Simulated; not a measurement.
Start of a relaxation of Ni, three planes-slab on fcc Rh, six planes-slab (the lowest Ni atom sits directly atop a Rh atom; symmetry and the held coordinates keep this registry, which need not be the stablest, so only the heights relax) (layers strained to one cell; started ferromagnetic):

```xyz
9
Lattice="2.6655 0.0000 0.0000 -1.3327 2.3084 0.0000 0.0000 0.0000 35.3760" Properties=species:S:1:pos:R:3 pbc="T T T"
Rh     0.0000     1.5389     9.0000
Rh     1.3327     0.7695    11.1964
Rh     0.0000     0.0000    13.3928
Rh     0.0000     1.5389    15.5892
Rh     1.3327     0.7695    17.7856
Rh     0.0000     0.0000    19.9820
Ni     0.0000     0.0000    22.3760
Ni     0.0000     1.5389    24.3760
Ni     1.3327     0.7695    26.3760
```
Starting moments (μB, in the order of the record's atoms Rh Rh Rh Rh Rh Rh Ni Ni Ni): 0.0 0.0 0.0 0.0 0.0 0.0 0.7 0.7 0.7.

All values below come from PBE+D3(BJ) (plane waves to 420 eV, PAW). Scalar-relativistic, without spin–orbit coupling. Its k-point mesh 18×18×1, Fermi–Dirac width 0.05 eV. A dipole correction is on.

Held fixed: the whole cell; x and y of atoms 8, 9 are held; free forces relaxed under 0.012 eV/Å.

Task: What does it relax into, and how much energy is released?

Result: The energy falls by 0.068 eV, and the end has space group P3m1, which the start had and the run cannot lower; the largest move of an atom within the cell is 0.201 Å (Ni9).

```xyz
9
Lattice="2.6655 0.0000 0.0000 -1.3327 2.3084 0.0000 0.0000 0.0000 35.3760" Properties=species:S:1:pos:R:3 pbc="T T T"
Rh     0.0000     1.5389     9.0677
Rh     1.3327     0.7695    11.2434
Rh     0.0000     0.0000    13.4272
Rh     0.0000     1.5389    15.6348
Rh     1.3327     0.7695    17.8384
Rh     0.0000     0.0000    20.0086
Ni     0.0000     0.0000    22.3910
Ni     0.0000     1.5389    24.2878
Ni     1.3327     0.7695    26.1751
```
Starting moments (μB, in the order of the record's atoms Rh Rh Rh Rh Rh Rh Ni Ni Ni): 0.0 0.0 0.0 0.0 0.0 0.0 0.7 0.7 0.7.
